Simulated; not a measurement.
## BAs, response to strain

Base system: BAs in the zinc blende structure (space group F-43m, No. 216; a = 4.809 Å). Axes: x, y, z lie along the cube axes.

Strains are applied to the cell and any free atomic positions relax; under biaxial strain the out-of-plane vector relaxes too.

Method: PBE (PAW, no SOC).

Notes on the quantities. energy relative to the base: free energy F.

```tsv
case	out-of-plane strain	energy relative to the base
base	–	0 meV/atom
biaxial strain −2.50 %, plane normal [111], relaxed out of plane	+0.57 %	+20 meV/atom
biaxial strain −2.08 %, plane normal [111], relaxed out of plane	+0.47 %	+14 meV/atom
biaxial strain −1.25 %, plane normal [111], relaxed out of plane	+0.28 %	+4.9 meV/atom
biaxial strain −0.83 %, plane normal [111], relaxed out of plane	___	___
biaxial strain −0.42 %, plane normal [111], relaxed out of plane	+0.09 %	+0.6 meV/atom
biaxial strain +0.42 %, plane normal [111], relaxed out of plane	-0.09 %	+0.5 meV/atom
biaxial strain +0.83 %, plane normal [111], relaxed out of plane	-0.17 %	+2.1 meV/atom
biaxial strain +1.67 %, plane normal [111], relaxed out of plane	-0.34 %	+8.2 meV/atom
biaxial strain +2.50 %, plane normal [111], relaxed out of plane	-0.50 %	+18 meV/atom
```

Task: Some entries are withheld; estimate them.

Result: 
- biaxial strain −0.83 %, plane normal [111], relaxed out of plane, out-of-plane strain: +0.18 %
- biaxial strain −0.83 %, plane normal [111], relaxed out of plane, energy relative to the base: +2.2 meV/atom

Whether these cells are dynamically stable was not tested.
